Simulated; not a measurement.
Unnamed-code run on BaAs3 (C2/m, 8 atoms in the cell): self-consistent single point.

Computed with PBEsol, PAW files made with PBE (plane waves; the unnamed code).

```yaml
crystal:
  lattice:
    - [5.12287, -3.92479, 0.00000]
    - [5.12287, 3.92479, 0.00000]
    - [-2.42413, 0.00000, 5.62262]
  atoms:
    - { symbol: Ba, position: [0.83604, 0.83604, 0.16173] }
    - { symbol: Ba, position: [0.16396, 0.16396, 0.83827] }
    - { symbol: As, position: [0.37553, 0.90333, 0.31902] }
    - { symbol: As, position: [0.62447, 0.09667, 0.68098] }
    - { symbol: As, position: [0.09667, 0.62447, 0.68098] }
    - { symbol: As, position: [0.90333, 0.37553, 0.31902] }
    - { symbol: As, position: [0.50614, 0.50614, 0.29976] }
    - { symbol: As, position: [0.49386, 0.49386, 0.70024] }
```

Reference input (self-consistent single point, DFT, PBEsol, plane waves, PAW files made with PBE): kpoints.mp_grid.grid = 4 4 4; hamiltonian.xc = pbesol; hamiltonian.pseudopotentials = {kind: paw} (the program's default PAW files); scf.occupations.method = cold; scf.occupations.width = 0.272 eV. This run's input differs from it in these lines:

Unnamed-code input:
```diff
@@ -18,3 +18,6 @@
   xc: pbesol
-  pseudopotentials: { paw: { folder: ./paw }, kind: paw }
+  pseudopotentials: { paw: { folder: ./paw }, kind: paw_fr }
+magnetization:
+  noncollinear: true
+  spin_orbit: false
 scf:
```

Log, with long lists cut:

```
SCF iter   1: F=—  HF=-40613.757880 eV  |F-HF|=—  |Δ(HF+E_count)|=         —  Δρ=4.39e-2  dr2=1.77e1  dr2_m=0.00e0 (ungated)  ethr=3.10e-3  |M|=0.00e0 ∫|m|=0.00e0 μB  |m|>n=0.0e0 m-floor=0.0e0 τ_xc=0.0e0  β_m=0.30  ⟨swp⟩=10.1  Hψ=13817  notcnv=0
all-band conjugate gradients solve this SCF's bands
preconditioner: auto → Kerker (q_TF=auto, 2.420 Å⁻¹)
spin=Noncollinear: Kerker preconditioning applied to the charge; magnetization (m_x, m_y, m_z) channels mix plain (no charge-response kernel on spin).
   [... lines left out ...]
SCF iter  10: F=—  HF=-40608.742864 eV  |F-HF|=—  |Δ(HF+E_count)|=   6.03e-7  S|Δr|=    0.00e0  Δρ=1.89e-5  dr2=1.16e-6  dr2_m=0.00e0 (ungated)  ethr=7.71e-9  |M|=0.00e0 ∫|m|=0.00e0 μB  |m|>n=0.0e0 m-floor=0.0e0 τ_xc=0.0e0  β_m=0.94  ⟨swp⟩=2.0  [...]
SCF iter  11: F=-40608.742865 eV  HF=-40608.742865 eV  |F-HF|=1.40e-9  |Δ(HF+E_count)|=   1.42e-7  S|Δr|=    0.00e0  Δρ=5.68e-6  dr2=8.44e-8  dr2_m=0.00e0 (ungated)  ethr=9.09e-11  |M|=0.00e0 ∫|m|=0.00e0 μB  |m|>n=0.0e0 m-floor=0.0e0 τ_xc=0.0e0  [...]
SCF 1 converged in 11 iterations: F = -40608.742865 eV  dr2 = 8.44e-8
Stability not checked (fill_not_monotonic)
Magnetization: |M| = 0.0000 μB,  M = (+0.0000, +0.0000, +0.0000) μB
Absolute magnetization: 0.0000 μB (∫|m|)
  site 0: m = (+0.0000, +0.0000, +0.0000) μB, |m| = 0.0000 μB  (R = 1.36 Å)
  site 1: m = (+0.0000, +0.0000, +0.0000) μB, |m| = 0.0000 μB  (R = 1.36 Å)
  site 2: m = (+0.0000, +0.0000, +0.0000) μB, |m| = 0.0000 μB  (R = 1.01 Å)
  site 3: m = (+0.0000, +0.0000, +0.0000) μB, |m| = 0.0000 μB  (R = 1.01 Å)
  site 4: m = (+0.0000, +0.0000, +0.0000) μB, |m| = 0.0000 μB  (R = 1.01 Å)
   [... lines left out ...]
Free energy (F): -40608.742865 eV
Fermi energy:    8.879366 eV
   [... lines left out ...]
  atom   8  As     0.06637890    -0.00000000     0.18656544
--- Stress (GPa, compression-positive) ---
       -2.010022      -0.000000       0.134080
       -0.000000      -1.807128       0.000000
        0.134079       0.000000      -1.894414
  P = ⅓ Tr σ = -1.9039 GPa (-19.039 kbar)
  The stress holds the Pulay correction. Without it, at fixed plane waves, as pw.x and ABINIT print it: P = -1.9259 GPa
```

The run converged in 11 iterations. No starting moments were set, so the exchange–correlation magnetic field was held at zero: the zero moments follow from the input and don't test for magnetism. Against the reference run the pressure stays at -1.90 GPa and the largest force stays at 0.198 eV/Å.

The starting cell comes from a database of computed structures (which also holds hypothetical and non-ambient phases and stackings), without a prior relaxation at this level. The unnamed code's pressure includes its estimate of the finite-basis (Pulay) stress. The run gives no clean gap (levels at the Fermi energy touch, overlap or are partly filled at this smearing), which alone does not show that the compound is a metal.

Cost on one core of a shared machine: roughly 3 min.
